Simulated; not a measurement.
# A computed series for Rb: response to strain

Base system: Rb in the bcc (W type) structure (space group Im-3m, No. 229; a = 5.571 Å; relaxed with 0.1 eV smearing). Axes: x, y, z lie along the cube axes.

Strains are applied to the cell and any free atomic positions relax; under biaxial strain the out-of-plane vector relaxes too.

The values are results of PBEsol (PAW, spin-orbit coupling left out), not measurements.

Notes on the quantities. energy relative to the base: free energy F.

| biaxial strain, plane normal [111], relaxed out of plane (%) | energy relative to the base (meV/atom) |
|---|---|
| -2.5 | 2.2 |
| -2.08 | 1.5 |
| -1.67 | 1.0 |
| -1.25 | ? |
| -0.83 | 0.2 |
| -0.42 | 0.1 |
| 0 | 0.0 |

**Question.** Fit ΔE = Aε² + Bε³ (ε in %) to the rows shown and predict the withheld row.

**Answer.** Least squares on the printed values gives A = 0.345 and B = -0.0027 meV/atom (largest residual 0.0 meV/atom); this predicts 0.5 meV/atom, and the run gives 0.6 meV/atom, in agreement.

Whether these cells are dynamically stable was not tested. All final runs are without spin polarisation.
